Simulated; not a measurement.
# HfO2, thickness series

Take HfO$_{2}$ in the fluorite structure (space group Fm-3m, No. 225; a = 5.059 Å) as the base. Axes: x, y, z lie along the cube axes.

Free-standing slabs (3 atom(s) a layer) normal to [111] with 15 Å of vacuum; in-plane cell held at bulk.

Calculations: r2SCAN (plane waves to 500 eV, PAW, no SOC), earlier PAW set.

Notes on the quantities. excess energy per area of both faces: slab less bulk energy over the cell's area: twice a surface energy.

```csv
variant,change of the spacing d12 from its bulk value of 0.730 Å,excess energy per area of both faces,thickness between the outermost nuclei
1 layer,…,–,–
2 layers,+6.5 %,2.12 J/m²,4.38 Å
3 layers,+7.6 %,…,7.33 Å
4 layers,+7.4 %,2.19 J/m²,10.25 Å
5 layers,+7.4 %,2.19 J/m²,13.17 Å
6 layers,+7.4 %,2.19 J/m²,16.09 Å
```

Question: What belongs in the blanks?

Answer: 
- 1 layer, change of the spacing d12 from its bulk value of 0.730 Å: +10.0 %
- 3 layers, excess energy per area of both faces: 2.21 J/m²

The excess energy carries the mismatch between the slab's and the bulk's meshes. Stability against distortions was not tested. This is not the structure that HfO2 has at room temperature and ambient pressure.

The program is a code for electronic structure.
